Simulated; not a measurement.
Base system: KMgF$_{3}$ in the cubic perovskite structure (space group Pm-3m, No. 221; a = 4.054 Å).

Structures relaxed with plane-wave PAW DFT at the PBE level (unnamed code 420 eV), no spin-orbit coupling.

Base:

Simulated powder pattern, Cu Kα1, λ = 1.54056 Å (kinematic, ideal powder, no thermal factors, no anomalous dispersion; the 10 strongest lines at most, above 2 %, up to 2θ = 90°):

| 2θ (°) | I/Imax (%) | hkl |
|---|---|---|
| 31.17 | 82 | (110) |
| 38.43 | 75 | (111) |
| 44.67 | 100 | (200) |
| 55.47 | 30 | (211) |
| 65.01 | 52 | (220) |
| 73.86 | 12 | (310) |
| 78.12 | 16 | (311) |
| 82.32 | 16 | (222) |

Modification: cell and atoms relaxed at a pressure of 5 GPa.

Q: Where do the lines fall after the change?

A: 
Simulated powder pattern, Cu Kα1, λ = 1.54056 Å (kinematic, ideal powder, no thermal factors, no anomalous dispersion; the 10 strongest lines at most, above 2 %, up to 2θ = 90°):

```csv
2θ (°),d (Å),I/Imax (%),hkl
31.88,2.805,83,(110)
39.30,2.290,75,(111)
45.70,1.984,100,(200)
56.80,1.620,30,(211)
66.62,1.403,52,(220)
75.76,1.254,12,(310)
80.18,1.196,16,(311)
84.54,1.145,16,(222)
```

The indices refer to the base's conventional cell; one index is shown for lines that coincide.

Load acts through the strain it causes; cell and atoms are relaxed under it. No phonon test of stability was made. Competing high-pressure phases were not computed.
